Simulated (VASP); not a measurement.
BN: stress against strain

BN (zinc blende, F-43m, 5.956 Å³/atom and stress up to 0.27 GPa in the relaxed cell, cube axes along x, y and z) under an equal strain ε along x and y, with z held. PBE in VASP (plane waves, PAW), 600 eV, 14×14×14 Γ-centred mesh, Gaussian smearing 0.05 eV; ions are relaxed, or left where forces stay under 0.02 eV/Å, within the symmetry of each cell. Stress is positive for a compressed cell.

Here s stands for strain and y for stress xx.

| strain (%) | stress xx (GPa) |
|---|---|
| -1.50 | 14.88 |
| -1.00 | 9.63 |
| -0.50 | 4.58 |
| 0.00 | -0.27 |
| 0.50 | -4.93 |
| 1.00 | -9.40 |
| 1.50 | -13.68 |
| 3.00 | ? |

The 7 complete rows are fitted with a straight line, y against s. Means: s 0, y 0.116. About the means, the sum of products is -66.625 and the sum of squares of s is 7.0000; the slope is their ratio. Least squares gives y = 0.116 - 9.5179·s. Residuals (row less fit): 0.487, -0.004, -0.295, -0.386, -0.287, 0.002, 0.481; standard error 0.397 (degrees of freedom: 5). The slope gives the elastic constants C11 + C12 = 952 ± 15 GPa (± standard error of the fit, which holds the terms cut off).

**Question.** What does the fit predict for y at s = 3.00, and how far is the calculated value from it?

**Answer.** y = 0.116 - 9.5179 × 3.0 = -28.438 GPa. The calculation gives -25.51 GPa, 2.928 GPa above the prediction (7.2 % of the range of y in the table). The row lies outside the fitted rows, so this is an extrapolation. From the scatter of the fitted rows alone, a prediction at this place has a standard error of 0.618 GPa, so the miss is 4.7 times that.

A polynomial of degree 2 through the 12 other runs of the series gives -25.36 there, so most of the miss is curvature that the fit leaves out. Rows are the converged runs of the series near zero and its far end, less any whose ions stayed unrelaxed beside relaxed ones; series whose fitted rows scatter by over a few per cent of the range, as at a crossing or softening among them, aren't shown in this form. Most that stay on the fit to the last digits aren't either.
